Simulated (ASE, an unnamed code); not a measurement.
A thermal frame of CoSi2 (fluorite type), cell Co32Si64, begun in the crystal structure [in the CHGNet run: it stayed crystalline; mean temperature 821 K (target 800 K); density 4.80 g/cm³, volume +3 % from the start crystal's], from MD with the machine-learned potential CHGNet 0.3.0 in ASE at 800 K. All values below come from LDA (plane waves, PAW; the unnamed code).

```
Property                                           Value
-----------------  -------------------------------------
plane-wave cutoff                                 420 eV
k-points                      one point, (1/4, 1/4, 1/4)
Fermi-Dirac width                               0.086 eV
spin               not polarised; no spin-orbit coupling
```

A check of the k-sampling: on the last frame of the same run a denser mesh moved the PBE forces by 0.047 eV/Å rms, the static pressure by 0.04 GPa and the free energy by 2 meV/atom. CHGNet's forces on these frames are only 0.58 times the DFT ones, so the atoms are displaced more than DFT's own dynamics would at this temperature.

```xyz
96
Lattice="10.8409 0.0000 0.0000 0.0000 10.8409 0.0000 0.0000 0.0000 10.8409" Properties=species:S:1:pos:R:3:forces:R:3 pbc="T T T"
Co    0.2454    0.3528    0.1840  -1.455  -0.919  -0.817
Si    1.5464    4.1894    4.2272  -0.158   0.085   0.619
Si    1.5786    1.5633    4.1756  -0.711  -0.206   0.195
Co    0.1994    2.8692    2.8320   0.282   0.519   1.245
Si    1.4808    1.6634    1.4360   0.032  -0.627   0.175
Si    1.5293    4.2361    1.7385  -0.004   0.455  -1.738
Co    2.6524    0.1405    2.7549   1.712   0.176   0.744
Si    4.1486    4.0833    1.3455   0.895   1.597   1.461
Si    4.0406    1.5684    1.5010   0.733  -1.562  -0.143
Co    2.8628    2.8463    0.1159   0.526  -0.716  -0.010
Si    4.0687    1.4614    4.0822   0.250   0.133   0.667
Si    4.3139    4.1581    4.1549  -1.166   0.249   0.972
Co    0.2301    0.0226    5.5565  -0.043   0.180   0.359
Si    1.7315    4.2025    9.7448  -1.979   0.020  -0.147
Si    1.4406    1.5314    9.4723   1.627  -0.596   1.474
Co    0.2153    2.8589    8.4328  -0.673   0.175  -0.547
Si    1.5601    1.2319    6.7764   0.545   1.994   0.613
Si    1.4785    4.0980    7.0474   1.668   0.043  -0.177
Co    2.8451    0.0790    8.1696   1.105   0.061  -0.404
Si    4.2545    4.1084    7.0617  -0.062  -1.622  -1.390
Si    4.1181    1.3838    6.7839   0.995   0.927   0.565
Co    2.8550    2.9424    5.6341  -0.203  -1.225  -0.681
Si    4.1803    1.3968    9.5356  -0.251   0.147  -0.432
Si    4.5378    3.8467    9.7308  -1.042   2.163  -0.063
Co   -0.0876    5.5842    0.2600   2.977   0.628  -0.206
Si    1.9386    9.5592    4.3480  -1.921  -0.439  -0.414
Si    1.6185    6.8241    4.4240   0.002   0.668  -0.865
Co    0.3679    8.3116    3.1049  -0.136  -0.257  -0.855
Si    1.6188    6.8555    1.4861  -1.332   0.157   0.842
Si    1.5847    9.7909    1.2895  -0.141  -0.866   0.487
Co    2.9269    5.5857    2.9794  -0.435  -0.791  -1.383
Si    4.3589    9.5094    1.6744  -1.200   1.900  -1.475
Si    4.1277    6.9711    1.6306   0.536  -0.396  -1.113
Co    2.6203    8.2179    0.0372   1.619   1.079   0.279
Si    4.2037    6.9447    4.0950   1.249  -0.352   1.681
Si    4.3835    9.4965    4.4647   0.143  -0.105  -2.133
Co    0.2597    5.5016    5.6306  -0.551  -0.196   0.323
Si    1.5559    9.9101    9.5527  -0.332  -0.962   1.163
Si    1.5806    6.7487    9.7117   0.586  -2.081   0.391
Co    0.5379    8.1442    8.5827  -0.447   1.748  -2.484
Si    1.6225    6.6642    6.9520   1.008   0.742   0.854
Si    1.5034    9.5595    6.8050   1.264  -0.760   1.047
Co    3.0464    5.3008    8.3817  -1.936   0.520   1.749
Si    4.5805    9.6785    6.7826  -1.324  -0.344   1.814
Si    4.4054    6.4139    7.3706   1.508   3.225  -2.387
Co    3.0210    8.0993    5.7055   0.606   0.420   0.637
Si    4.2627    7.0786    9.8313   0.185  -1.312  -0.588
Si    4.2845    9.5085    9.5820  -0.173   0.890   0.008
Co    5.6206    0.2257   -0.1146  -0.276  -0.490   2.398
Si    6.7412    4.1972    4.0340   1.568   0.329   1.007
Si    7.3573    1.6300    3.9724  -1.944   0.362   1.083
Co    5.4676    2.7214    2.8409   0.067   0.681   0.285
Si    6.7770    1.8432    1.4408   1.526  -2.946  -1.470
Si    6.8482    4.1867    1.5469   0.149   2.030  -0.150
Co    8.5590    0.2072    2.7702  -0.532  -0.163  -0.576
Si    9.5236    4.5002    1.5379   0.098  -0.696   1.970
Si    9.6764    1.8453    1.5230  -0.067  -1.484  -0.467
Co    8.4395    3.1798    0.2511  -2.043  -1.250  -0.795
Si    9.7332    1.3653    4.2982   1.324   0.441  -0.204
Si    9.6130    3.9743    4.1375   0.528   1.963   0.327
Co    5.5374    0.2919    5.3831   1.738  -0.122  -0.104
Si    7.3936    4.4619    9.5772  -2.703  -1.359   0.160
Si    6.8551    1.7319    9.6825   1.157  -0.932  -0.316
Co    5.7467    2.9315    8.2349   1.055  -0.817  -0.221
Si    7.2233    1.2838    6.8052  -0.915   0.689   0.169
Si    7.2903    3.9426    6.8943  -1.630   1.697   0.568
Co    8.3631    0.0748    8.3001   0.516  -0.195  -0.273
Si    9.9454    4.1809    7.0980  -2.052   0.418  -1.383
Si    9.9419    1.4576    7.1120  -1.467  -0.207  -0.783
Co    8.5521    2.8063    5.6662   0.572  -1.139  -0.742
Si    9.4803    1.5830    9.8108   0.826  -0.353  -0.667
Si    9.7003    4.2654    9.5502   1.645   0.274   0.735
Co    5.5949    5.7493    0.3481   0.223  -0.757  -0.743
Si    7.3313   10.0059    4.3027  -1.471  -1.544  -0.864
Si    6.9185    6.9124    4.3107  -0.766   0.039  -0.046
Co    5.6173    8.2022    2.7635  -0.456   1.059   2.065
Si    7.0753    7.2881    1.5573   0.458  -2.519  -0.768
Si    7.1526    9.6571    1.2654  -0.996   1.768   1.981
Co    8.2628    5.7797    2.9929   0.333  -1.205  -0.639
Si    9.9254    9.5943    1.6219  -0.510   0.963  -0.362
Si    9.6438    7.2177    1.5757   0.771  -2.095   0.986
Co    8.4458    8.3517    0.1360   0.399   0.201  -0.883
Si    9.8189    6.7924    4.3549  -0.319   0.481  -0.929
Si    9.7428    9.5737    4.4046   0.428  -0.472  -1.601
Co    5.6605    5.2825    5.6918   0.616   0.875   0.096
Si    7.0217    9.6871    9.7148  -0.018  -0.531  -1.492
Si    6.8025    6.7019    9.3519   0.173   1.736   2.127
Co    5.7027    8.1962    8.2345  -0.757   0.318  -0.645
Si    7.1603    6.7976    6.8563  -1.102  -0.427  -0.129
Si    7.0677    9.4004    6.6708  -0.800   1.510   2.430
Co    8.5437    5.8973    8.3491   0.968  -1.312  -0.912
Si    9.7997    9.3974    7.0504  -0.313   3.166  -0.422
Si    9.9649    7.2039    7.0481  -0.685  -3.647  -0.325
Co    8.3428    8.1327    5.5491   1.163   0.924  -0.506
Si    9.8648    7.0765    9.7542  -0.902  -0.515  -0.168
Si    9.7850    9.6008    9.5287   0.044   0.682   1.286
```

- free energy on this k-sampling (the code's own zero, frozen cores included) = -200998.8 eV
- static pressure (no kinetic part) = -6.64 GPa
- rms force component = 1.104 eV/Å
- largest force = 4.29 eV/Å on atom 45
